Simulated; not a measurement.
This concerns the energy of configuration A over configuration B. The value is E(A) − E(B).

Cell A: a slab of CaO (rock salt, Fm-3m) cut along (100), 27 atoms, square cell of 6.83 Å (46.7 Å²), symmetry Pm within 0.02 Å, 7.6 Å thick under 16 Å of vacuum, in-plane vectors held at the crystal's; planes from bottom to top: Ca4O4 × 3 | H | O | H, its two faces unlike (dipole correction applied); added, foreign or displaced atoms, above the top plane: OH bound through O to 2 Ca at 2.33 Å; H bound to 1 O at 0.97 Å; spin state with PBE: run without spin, k-point mesh 5×5×1.
```yaml
crystal:
  lattice:
    - [6.83176, 0.00000, 0.00000]
    - [0.00000, 6.83176, 0.00000]
    - [0.00000, 0.00000, 23.61275]
  atoms:
    - { symbol: Ca, position: [0.99999, 0.99836, 0.33759] }
    - { symbol: O, position: [0.25000, 0.24943, 0.33796] }
    - { symbol: Ca, position: [0.99947, 0.49950, 0.33863] }
    - { symbol: O, position: [0.25000, 0.74831, 0.33788] }
    - { symbol: Ca, position: [0.50001, 0.99836, 0.33759] }
    - { symbol: O, position: [0.75000, 0.24838, 0.33950] }
    - { symbol: Ca, position: [0.50053, 0.49950, 0.33863] }
    - { symbol: O, position: [0.75000, 0.74924, 0.33882] }
    - { symbol: Ca, position: [0.25000, 0.24390, 0.43926] }
    - { symbol: O, position: [0.50596, 0.49594, 0.43941] }
    - { symbol: Ca, position: [0.25000, 0.75463, 0.43693] }
    - { symbol: O, position: [0.50215, 0.00119, 0.43828] }
    - { symbol: Ca, position: [0.75000, 0.24339, 0.43633] }
    - { symbol: O, position: [0.99404, 0.49594, 0.43941] }
    - { symbol: Ca, position: [0.75000, 0.75596, 0.44136] }
    - { symbol: O, position: [0.99785, 0.00119, 0.43828] }
    - { symbol: Ca, position: [0.02501, 0.98478, 0.55365] }
    - { symbol: O, position: [0.25000, 0.26187, 0.53564] }
    - { symbol: Ca, position: [0.01102, 0.50703, 0.53774] }
    - { symbol: O, position: [0.25000, 0.73709, 0.53239] }
    - { symbol: Ca, position: [0.47499, 0.98478, 0.55365] }
    - { symbol: O, position: [0.75000, 0.24536, 0.55804] }
    - { symbol: Ca, position: [0.48898, 0.50703, 0.53774] }
    - { symbol: O, position: [0.75000, 0.74517, 0.54207] }
    - { symbol: O, position: [0.25000, 0.96878, 0.62791] }
    - { symbol: H, position: [0.25000, 0.06227, 0.65875] }
    - { symbol: H, position: [0.75000, 0.26263, 0.59898] }
```

Cell B: a slab of CaO (rock salt, Fm-3m) cut along (100), 27 atoms, square cell of 6.83 Å (46.7 Å²), symmetry Pm within 0.02 Å, 7.6 Å thick under 16 Å of vacuum, in-plane vectors held at the crystal's; planes from bottom to top: Ca4O4 × 3 | H | O | H, its two faces unlike (dipole correction applied); added, foreign or displaced atoms, above the top plane: OH bound through O to 2 Ca at 2.49 Å; H bound to 1 O at 1.04 Å; spin state with PBE: run without spin, k-point mesh 5×5×1.
```xyz
27
Lattice="6.8318 0.0000 0.0000 0.0000 6.8318 0.0000 0.0000 0.0000 23.9014" Properties=species:S:1:pos:R:3 pbc="T T T"
Ca    -0.0977     0.1719     8.1327
O      1.6034     1.8784     8.1483
Ca    -0.0977     3.5850     8.1327
O      1.6092     5.2943     8.1589
Ca     3.3168     0.1774     8.1433
O      5.0314     1.8784     8.1567
Ca     3.3168     3.5794     8.1433
O      5.0243     5.2943     8.1297
Ca     1.5789     1.8784    10.5464
O      3.3131     3.5710    10.5133
Ca     1.5957     5.2943    10.4844
O      3.3131     0.1858    10.5133
Ca     5.0562     1.8785    10.5053
O     -0.0932     3.5953    10.5269
Ca     5.0404     5.2942    10.5063
O     -0.0933     0.1616    10.5271
Ca    -0.1723     0.1748    13.0614
O      1.6024     1.8784    12.9086
Ca    -0.1726     3.5819    13.0618
O      1.7577     5.2946    12.8371
Ca     3.3676     0.2151    12.8565
O      5.0372     1.8783    12.9115
Ca     3.3676     3.5418    12.8566
O      4.9534     5.2944    12.7840
O      7.1175     5.2933    14.8122
H      0.5045    -1.5379    15.7533
H      8.2031     5.2941    13.8016
```

Plane-wave PAW calculations with the program, its default PAW set, cutoff 420 eV, 500 eV for r2SCAN. The structures are at rest with PBE, within the held lattices; other levels are single points on them. HSE06 runs on coarser k-point meshes, mended by the PBE difference between the two meshes. Neutral cells; Fermi-Dirac smearing of at most 0.05 eV in the solids, energies taken to zero width. The lattices are those relaxed with PBE, so at other levels the solids can be strained, which adds to the spread. Larger cells are relaxed from a start prepared with the learned potential CHGNet till forces fall under 0.03 eV/Å, which some starts already meet. A dispersion term (D3(BJ), or D4 for r2SCAN) was computed beside these levels and is taken off wherever the name lacks it. The PAW files were made for PBE and serve at the other functionals too. Space groups of crystals are read within 0.01 Å. Static lattices, no vibrational contributions. Cells are local rest points, mostly with their start's symmetry. No correction for cell size. Cell A has symmetry Pm within 0.02 Å and got no random move, so less symmetric positions, which may lie lower, weren't tried. Cell B has symmetry Pm within 0.02 Å and got no random move, so less symmetric positions, which may lie lower, weren't tried.

What value does PBE give?

0.62 eV for A less B, so B lies lower.

List the value at the remaining levels and say how far they part.


| Method | value (eV) | less PBE |
|---|---|---|
| r2SCAN | 0.70 | 0.08 |
| HSE06 | 0.66 | 0.04 |

The levels shown span 0.08 eV, from PBE (0.62) to r2SCAN (0.70).
